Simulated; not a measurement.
Start of a relaxation of Ca(Ti,Sn)O3 alloy cell Ca4Sn3TiO12 (perovskite start), prepared with a machine-learned potential:

```xyz
20
Lattice="3.9586 3.9762 0.0011 -3.9792 3.9968 0.0181 -0.0169 0.0191 7.9652" Properties=species:S:1:pos:R:3 pbc="T T T"
Ca    -0.0194     0.0134    -0.1803
Ca    -0.1192    -0.0817     4.0473
Ca    -0.0407     3.9235    -0.0257
Ca    -0.0666     3.9816     3.9630
Sn     1.9463     1.9783     1.9740
Ti     1.9304     1.9746     5.9539
Sn    -2.0247     1.9989     1.9884
Sn    -2.0388     1.9939     5.9710
O      1.5091     2.1328    -0.0690
O      2.3740     1.8110     4.0388
O     -1.5391     1.7757    -0.0097
O     -2.5159     2.2073     3.9938
O     -1.4893     3.9939     1.8057
O     -2.2508     4.0421     6.1852
O      1.4532     3.9758     2.1923
O      2.1717     3.9270     5.7742
O     -0.0351     1.5667     2.4519
O      0.0034     2.1850     5.5452
O     -0.0508     6.4928     1.5924
O     -0.1078     5.7950     6.4311
```

Calculation: PBE (plane waves to 420 eV, PAW). Spin–orbit coupling is left out; the runs are not spin-polarised. Its k-point mesh 4×4×3, Fermi–Dirac width 0.01 eV.

Held fixed: nothing of the cell; free forces relaxed under 0.03 eV/Å.

Question: What does it relax into, and how much energy is released?

Answer: The energy falls by 0.081 eV, and the end has space group P1.

```xyz
20
Lattice="3.9563 3.9738 0.0172 -3.9726 3.9902 0.0083 0.0091 0.0255 7.9625" Properties=species:S:1:pos:R:3 pbc="T T T"
Ca    -0.0223     0.0559    -0.1718
Ca    -0.0429    -0.0972     4.1005
Ca    -0.0172     3.8705     0.0132
Ca    -0.0509     4.0445     3.9387
Sn     1.9485     1.9792     1.9850
Ti     1.9539     1.9863     5.9650
Sn    -2.0165     1.9897     1.9822
Sn    -2.0109     1.9969     5.9629
O      1.5085     1.9767    -0.0635
O      2.3862     1.9719     4.0439
O     -1.4984     1.9568    -0.0147
O     -2.5347     2.0088     3.9827
O     -1.4808     3.9838     1.9746
O     -2.4208     4.0407     5.9679
O      1.4102     3.9722     1.9966
O      2.3575     3.9336     5.9693
O     -0.0378     1.5399     2.4677
O      0.0248     2.3729     5.5795
O     -0.0385     6.4667     1.5678
O     -0.0897     5.6261     6.3965
```
